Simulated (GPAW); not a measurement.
GPAW 25.7.0, DFT, PBE, plane waves, PAW datasets of gpaw-data 1.0.1: NaHO (from the phase in space group 11, mp-23940) (H2O2Na2), 6 atoms. Basis and mesh were picked for this test and aren't claimed converged.

```yaml
cell: 3.38, 3.37, 5.61 Å; 90, 106.1, 90°
task: scf
mode.name: pw
mode.ecut: 500 eV
xc: PBE
k mesh: 4×4×4
kpts.gamma: true
occupations.name: fermi-dirac
occupations.width: 0.001 eV
convergence.density (electrons an electron): 1e-05
maxiter: 150
parallel.kpt: 2
parallel.band: 1
parallel.domain: 1
parallel.sl_auto: false
parallel.augment_grids: true
eigensolver.name: dav (default)
eigensolver.niter: 2 (default)
mixer.method: separate (default)
convergence.eigenstates (eV² an electron): 4e-08 (default)
convergence.energy (eV an electron): 0.0005 (default)
k-points after symmetry: 36
bands: 21
electrons: 28
plane_waves: 1572
coarse_grid: 18*18*30
symmetry_operations: 2
```

Settings of this run: mixer.backend = pulay, mixer.beta = 0.1, mixer.nmaxold = 1, mixer.weight = 50; 2 ranks.

| iteration | energy (eV) | log10 change of eigenstates | log10 change of density |
|---|---|---|---|
| 2 | -28.301825 | -1.24 | -0.95 |
| 3 | -27.574053 | -1.87 | -1.05 |
| 4 | -27.212600 | -2.09 | -1.14 |
| 5 | -27.031972 | -2.34 | -1.21 |
| 6 | -26.940190 | -2.63 | -1.28 |
| 7 | -26.891980 | -2.90 | -1.34 |
| 8 | -26.865459 | -3.18 | -1.40 |
| 9 | -26.850073 | -3.45 | -1.45 |
| 10 | -26.840661 | -3.72 | -1.50 |
| 11 | -26.834634 | -4.00 | -1.55 |
| 12 | -26.830646 | -4.28 | -1.60 |
| 13 | -26.827950 | -4.55 | -1.65 |
| 14 | -26.826115 | -4.78 | -1.70 |
| 15 | -26.824868 | -4.98 | -1.74 |
| … | … | … | … |
| 45 | -26.823679 | -7.86 | -3.13 |
| 46 | -26.823684 | -7.95 | -3.18 |
| 47 | -26.823689 | -8.03 | -3.22 |
| 48 | -26.823693 | -8.12 | -3.27 |
| 49 | -26.823697 | -8.21 | -3.31 |
| 50 | -26.823700 | -8.29 | -3.36 |
| 51 | -26.823702 | -8.38 | -3.40 |
| 52 | -26.823704 | -8.46 | -3.45 |
| … | … | … | … |
| 81 | -26.823715 | -10.87 | -4.72 |
| 82 | -26.823715 | -10.95 | -4.77 |
| 83 | -26.823715 | -11.03 | -4.81 |
| 84 | -26.823715 | -11.11 | -4.85 |
| 85 | -26.823715 | -11.19 | -4.90 |
| 86 | -26.823715 | -11.27 | -4.94 |
| 87 | -26.823715 | -11.35 | -4.98 |
| 88 | -26.823715 | -11.43 | -5.02 |

It converged after 88 SCF iterations.

Question: The cycle is slow. Which setting should be changed?

Answer: This is not unique; one that fits is mixer.nmaxold = 10 (15 SCF iterations), all else kept. With more settings changed, the fewest of all runs of this system: mixer.beta = 0.4, mixer.nmaxold = 8, mixer.weight = 1 (10). The change moves the result by: energy under 0.001 meV/atom, forces (largest component) 0.38 meV/Å. Counts are of single runs.
